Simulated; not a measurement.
## Rock-salt LaN: properties by level of theory

| level (code) | equilibrium lattice constant a (Å) | bulk modulus (GPa) | band gap (eV) |
|---|---|---|---|
| LDA | 5.217 | 136 | 0.00 |
| PBE+SOC | 5.310 | 121 | 0.00 |
| RPBE | 5.347 | 115 | 0.00 |
| PBEsol-D3(BJ) | 5.208 | 135 | 0.00 |
| r²SCAN-D4 | 5.291 | 133 | 0.16 |
| PBE0 | 5.289 | 136 | 1.46 |

Computed values are for a static lattice. Spin–orbit coupling is included only where a level's name says +SOC; with heavier elements it mostly lowers gaps and can invert bands. A gap of zero means that the bands touch or overlap; how far they overlap is not shown.  Lattice constants and bulk moduli come from equation-of-state fits at each level. Band gaps are at the measured cell, with these exceptions: PBEsol-D3(BJ) at the level's own relaxed cell; r²SCAN-D4 at the level's own relaxed cell. Cutoffs and k meshes differ between the levels. The program's density-functional and Hartree–Fock values are scalar-relativistic unless marked +SOC, with PAW data made under PBE.

The program's density-functional and Hartree–Fock values are scalar-relativistic unless marked +SOC, with PAW data made under PBE.

The computed numbers hold no vibrational or temperature effects.

The program is a first-principles code.
